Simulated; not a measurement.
# BaF2: response to strain

Base system: BaF2 (space group P6_3/mmc, No. 194; a = 4.3577 Å, c = 5.9960 Å; a cell from a computed database, its experimental status unchecked). Axes: x lies along a and z along c of the hexagonal cell.

Strains are applied to the cell and any free atomic positions relax.

Computed with PBEsol (PAW; 420 eV plane waves; no spin-orbit coupling).

| change | volume per atom | gap character | band gap |
|---|---|---|---|
| base | 16.43 Å³ | indirect, Γ → K | 5.98 eV |
| isotropic strain +2.92 % | 17.92 Å³ | direct at Γ | 5.75 eV |
| uniaxial strain ε_yy = +2.82 % | 16.90 Å³ | indirect, Γ → Σ₀ | 5.84 eV |
| tensor shear ε_xy = +3.48 % | 16.41 Å³ | indirect, Γ → k = (1/3, 1/3, 0) in the run's primitive reciprocal basis | 6.17 eV |

Stability against distortions was not tested. Under tensor shear ε_xy = +3.48 % the cell ends below the base's energy or with stress of the wrong sign: the atoms slid into a distortion or the cell is elastically unstable, so the base is not a stable minimum at this level. Labels are those of the standard path for the cell's own space group.
